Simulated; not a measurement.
Phonon-limited resistivity of Rh (Fm-3m) against temperature in μΩ·cm, PBEsol, DFPT electron-phonon coupling, linearised Boltzmann equation run with an electronic-structure code, harmonic crystal at a fixed cell.

```csv
T,ρ
50 K,0.077
77 K,0.39
100 K,0.79
150 K,1.74
200 K,2.6
250 K,___
273 K,3.9
300 K,___
350 K,5.1
400 K,5.9
500 K,___
600 K,9.1
800 K,12.3
```

**Question.** Some entries are withheld; supply them.

**Answer.** 
- 250 K, ρ: 3.5
- 300 K, ρ: 4.3
- 500 K, ρ: 7.5

A metal at this level (no band gap). Only scattering by harmonic phonons is included (no impurities, grain boundaries, electron-electron scattering or thermal expansion). Spin-orbit coupling is left out. Halving the electron mesh (36x36x36) moves the resistivity by up to 6 %. Smearing 0.20 eV; phonons on a 6x6x6 q mesh, which this run doesn't test and which matters most at low temperature.
